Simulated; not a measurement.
Surface energy of the (320) surface of bcc W in its 1x1 cell, outermost plane spacing 0.44 Å in the ideal cut, worked from total energies, which count from the potentials' own zero.

Level of theory: PBE (plane waves to 420 eV, PAW).

Set-up: 24 atoms, 10.2 Å thick at the start (thin: gaps and levels are the slab's own); mesh 12x4x1; 0.1 eV smearing; dipole correction on; all atoms relaxed; held to the start's symmetry, so lower structures may exist; no spin, no spin-orbit, no U.

```tsv
quantity	value
slab, W24	-249219.3355 eV
bulk cell, W, on the slab's in-plane mesh	-10384.8236 eV
area of one face	36.559 Å²
```

Q: What surface energy follows, as the mean over the slab's two faces?

A: the slab holds N = 24 bulk cells, so E(slab) − N·E(bulk) = 16.431 eV. Divided by 2A = 73.12 Å² this is 224.7 meV/Å², and with 1 eV/Å² = 16.02 J/m², γ = 3.60 J/m².
